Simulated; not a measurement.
The parent structure is Al in the fcc (Cu type) structure (space group Fm-3m, No. 225; a = 3.994 Å; relaxed with 0.1 eV smearing).

Structures relaxed with Kohn–Sham DFT with the r2SCAN functional, run with PAW and 500 eV plane waves, no spin-orbit coupling.

Base:

Simulated powder pattern, Cu Kα1, λ = 1.54056 Å (kinematic, ideal powder, no thermal factors, no anomalous dispersion; the 14 strongest lines at most, above 2 %, up to 2θ = 90°):

| 2θ (°) | I/Imax (%) | hkl |
|---|---|---|
| 39.03 | 100 | (111) |
| 45.38 | 48 | (200) |
| 66.12 | 30 | (220) |
| 79.54 | 35 | (311) |
| 83.85 | 10 | (222) |

Now apply this change: an isotropic linear strain of −3.00 %, atoms relaxed at fixed cell.

**Question.** Predict the new powder pattern.

**Answer.** 
Simulated powder pattern, Cu Kα1, λ = 1.54056 Å (kinematic, ideal powder, no thermal factors, no anomalous dispersion; the 14 strongest lines at most, above 2 %, up to 2θ = 90°):

```json
[
 {"2θ (°)": "40.29", "d (Å)": "2.237", "I/Imax (%)": "100", "hkl": "(111)"},
 {"2θ (°)": "46.87", "d (Å)": "1.937", "I/Imax (%)": "48", "hkl": "(200)"},
 {"2θ (°)": "68.44", "d (Å)": "1.370", "I/Imax (%)": "30", "hkl": "(220)"},
 {"2θ (°)": "82.52", "d (Å)": "1.168", "I/Imax (%)": "35", "hkl": "(311)"},
 {"2θ (°)": "87.07", "d (Å)": "1.118", "I/Imax (%)": "10", "hkl": "(222)"}
]
```

The indices refer to the base's conventional cell; one index is shown for lines that coincide.

Stability against distortions was not tested.
